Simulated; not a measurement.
CdSiP2, pressure series

Base system: CdSiP$_{2}$ in the chalcopyrite structure (space group I-42d, No. 122; a = 5.6441 Å, c = 10.5000 Å).

Cell and atoms are relaxed at each pressure.

Computed with PBEsol, without spin-orbit coupling.

Computed cases, in order: pressure −2 GPa; pressure −1 GPa; 0 GPa (base); pressure 1.8 GPa; pressure 4.2 GPa; pressure 9 GPa; pressure 18 GPa; pressure 30 GPa; pressure 45 GPa; pressure 60 GPa.

Question: Between which two neighbouring cases does the band gap open or close?

Answer: Between pressure 18 GPa (0.72 eV) and pressure 30 GPa (zero). The whole series: pressure −2 GPa: 1.30 eV; pressure −1 GPa: 1.27 eV; 0 GPa (base): 1.24 eV; pressure 1.8 GPa: 1.19 eV; pressure 4.2 GPa: 1.12 eV; pressure 9 GPa: 0.99 eV; pressure 18 GPa: 0.72 eV; pressure 30 GPa: zero; pressure 45 GPa: zero; pressure 60 GPa: zero.

A case with no gap was solved on a k-mesh chosen for an insulator, which is coarse for it. Between 18 and 30 GPa the cell collapses into a different, much denser structure of the same space group: a goes from 5.41 to 6.54 Å, c from 9.80 to 5.13 Å, and the volume from 17.9 to 13.7 Å³ per atom. The gap is lost across this structural change, not by smooth closing within the chalcopyrite structure. Load acts through the strain it causes; cell and atoms are relaxed under it. Stability against distortions was not tested. No other phases were tried under pressure. The final runs are not spin-polarised.
